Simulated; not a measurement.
Electronic density of states of amorphous In16Zn8O32, density 6.02 g/cm³, on a 2×2×2 Γ-centred mesh with a Gaussian width of 0.1 eV; energies count from the Fermi level, whose place inside the gap is arbitrary. Cell and mesh are small, so fine structure isn't converged. Level of theory: PBE, scalar-relativistic without spin-orbit coupling (plane waves to 420 eV, PAW). Sampling: a 2×2×2 Γ-centred mesh; Fermi-Dirac width 0.02 eV; no spin polarisation.

A CHGNet melt-quench gave the starting glass, which DFT then relaxed. O atoms were pushed apart under 1.9 Å during the dynamics, to hinder bonds among them. The hot cell started wider than the set density and was brought back towards it in steps. It is the lowest in DFT energy of 2 quenches. It is a model cell: composition and starting density were chosen by hand, and all elements were melted together. No dispersion term was used. Its density started from a set value of 6.17 and ended at 6.02 g/cm³. The quench (nominally 420 K/ps over its main leg) was far faster than any real one, so the model tends to hold more defects than a real film. One small periodic cell is one sample of the glass; other quenches scatter about these values. Volume and shape were free in the relaxation.

(E - EF (eV), states/(eV atom)): (-12.00, 0.62); (-11.90, 0.47); (-11.80, 0.22); (-11.70, 0.03); (-11.60, 0.00); (-11.50, 0.00); (-11.40, 0.00); (-11.30, 0.00); (-11.20, 0.00); (-11.10, 0.00); (-11.00, 0.00); (-10.90, 0.00); (-10.80, 0.00); (-10.70, 0.00); (-10.60, 0.00); (-10.50, 0.00); (-10.40, 0.00); (-10.30, 0.00); (-10.20, 0.00); (-10.10, 0.00); (-10.00, 0.00); (-9.90, 0.00); (-9.80, 0.00); (-9.70, 0.00); (-9.60, 0.00); (-9.50, 0.00); (-9.40, 0.00); (-9.30, 0.00); (-9.20, 0.00); (-9.10, 0.00); (-9.00, 0.00); (-8.90, 0.00); (-8.80, 0.00); (-8.70, 0.00); (-8.60, 0.00); (-8.50, 0.00); (-8.40, 0.00); (-8.30, 0.00); (-8.20, 0.00); (-8.10, 0.00); (-8.00, 0.00); (-7.90, 0.00); (-7.80, 0.00); (-7.70, 0.00); (-7.60, 0.00); (-7.50, 0.00); (-7.40, 0.00); (-7.30, 0.00); (-7.20, 0.00); (-7.10, 0.00); (-7.00, 0.00); (-6.90, 0.00); (-6.80, 0.00); (-6.70, 0.00); (-6.60, 0.00); (-6.50, 0.00); (-6.40, 0.02); (-6.30, 0.12); (-6.20, 0.22); (-6.10, 0.27); (-6.00, 0.40); (-5.90, 0.45); (-5.80, 0.62); (-5.70, 0.73); (-5.60, 0.79); (-5.50, 0.87); (-5.40, 1.01); (-5.30, 1.27); (-5.20, 1.38); (-5.10, 1.34); (-5.00, 1.32); (-4.90, 1.35); (-4.80, 1.32); (-4.70, 1.22); (-4.60, 1.11); (-4.50, 1.03); (-4.40, 0.92); (-4.30, 0.78); (-4.20, 0.64); (-4.10, 0.60); (-4.00, 0.56); (-3.90, 0.57); (-3.80, 0.62); (-3.70, 0.64); (-3.60, 0.66); (-3.50, 0.69); (-3.40, 0.71); (-3.30, 0.69); (-3.20, 0.68); (-3.10, 0.65); (-3.00, 0.65); (-2.90, 0.64); (-2.80, 0.67); (-2.70, 0.74); (-2.60, 0.74); (-2.50, 0.68); (-2.40, 0.69); (-2.30, 0.78); (-2.20, 0.82); (-2.10, 0.81); (-2.00, 0.80); (-1.90, 0.75); (-1.80, 0.79); (-1.70, 0.90); (-1.60, 0.89); (-1.50, 0.87); (-1.40, 0.93); (-1.30, 0.94); (-1.20, 0.96); (-1.10, 0.98); (-1.00, 0.96); (-0.90, 0.97); (-0.80, 1.00); (-0.70, 1.01); (-0.60, 0.81); (-0.50, 0.61); (-0.40, 0.44); (-0.30, 0.30); (-0.20, 0.16); (-0.10, 0.04); (0.00, 0.00); (0.10, 0.01); (0.20, 0.02); (0.30, 0.01); (0.40, 0.00); (0.50, 0.00); (0.60, 0.00); (0.70, 0.00); (0.80, 0.00); (0.90, 0.00); (1.00, 0.00); (1.10, 0.00); (1.20, 0.00); (1.30, 0.00); (1.40, 0.04); (1.50, 0.10); (1.60, 0.07); (1.70, 0.03); (1.80, 0.02); (1.90, 0.01); (2.00, 0.07); (2.10, 0.10); (2.20, 0.08); (2.30, 0.08); (2.40, 0.09); (2.50, 0.08); (2.60, 0.06); (2.70, 0.07); (2.80, 0.07); (2.90, 0.06); (3.00, 0.06); (3.10, 0.08); (3.20, 0.11); (3.30, 0.16); (3.40, 0.17); (3.50, 0.22); (3.60, 0.23); (3.70, 0.19); (3.80, 0.20); (3.90, 0.23); (4.00, 0.24); (4.10, 0.22); (4.20, 0.23); (4.30, 0.26); (4.40, 0.30); (4.50, 0.29); (4.60, 0.25); (4.70, 0.26); (4.80, 0.24); (4.90, 0.24); (5.00, 0.26); (5.10, 0.28); (5.20, 0.30); (5.30, 0.30); (5.40, 0.34); (5.50, 0.34); (5.60, 0.31); (5.70, 0.36); (5.80, 0.35); (5.90, 0.27); (6.00, 0.28); (6.10, 0.35); (6.20, 0.34); (6.30, 0.30); (6.40, 0.32); (6.50, 0.36); (6.60, 0.42); (6.70, 0.39); (6.80, 0.37); (6.90, 0.37); (7.00, 0.31); (7.10, 0.33); (7.20, 0.31); (7.30, 0.29); (7.40, 0.28); (7.50, 0.28)

The gap on this mesh is 0.38 eV; the broadening fills part of it in the curve. The small bump at 0.20 eV is the bottom of the strongly dispersive conduction band, at Γ, not a state inside the gap. The empty stretch from 0.40 to 1.30 eV is no gap: it is an artefact of the coarse mesh, which samples that band at too few k-points.
